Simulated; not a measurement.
## A computed series for Pt: response to strain

The parent structure is Pt in the fcc (Cu type) structure (space group Fm-3m, No. 225; a = 3.9721 Å; relaxed with 0.1 eV smearing). Axes: x, y, z lie along the cube axes.

Strains are applied to the cell and any free atomic positions relax; under biaxial strain the out-of-plane vector relaxes too.

Computed with PBE (PAW; 420 eV plane waves; no SOC).

Notes on the quantities. energy relative to the base: free energy F.

```tsv
biaxial strain, plane normal [111], relaxed out of plane (%)	energy relative to the base (meV/atom)
0	0.0
0.42	0.5
0.83	2.0
1.25	?
1.67	7.9
2.08	12.1
2.5	17.2
```

Fit ΔE = Aε² + Bε³ (ε in %) to the rows shown and predict the withheld row.

Least squares on the printed values gives A = 3.00 and B = -0.097 meV/atom (largest residual 0.0 meV/atom); this predicts 4.5 meV/atom, and the run gives 4.5 meV/atom, in agreement.

Whether these cells are dynamically stable was not tested. The final runs are not spin-polarised. Pt lies near a magnetic instability that expansion can trigger; it was not tested.
